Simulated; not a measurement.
Structures of equal composition on the (111)A surface of 3C silicon carbide (Si plane on top): (√3x√3)R30° B adatom at H3; (√3x√3)R30° B adatom at T4. The slabs share one bottom face, and each structure is named by its start. These are constructed structures in small cells; real faces may alloy, dewet or reconstruct in larger ones, and not all known structures of the face are among them. Slabs of about 10 Å, Fermi-Dirac smearing of 0.025 eV. Bottom of the slabs: H caps. Relaxed from the named starts with such symmetry as they have, on meshes of like density; energies extrapolated to zero smearing; spin only where a row says so; no spin-orbit coupling, no U. Brackets mark spin-polarised runs, whose order is one that fits the cell. Where a second, spin-polarised start was run, the lower counts.

The numbers are results of PBE (plane waves to 420 eV, PAW), not measurements.

Problem. Rank these by energy per 1x1 cell (lowest first), as PBE gives it.

Solution. (√3x√3)R30° B adatom at T4 (0.000 eV, gap 2.06 eV on the mesh), (√3x√3)R30° B adatom at H3 (0.599 eV, gap 0.99 eV on the mesh)
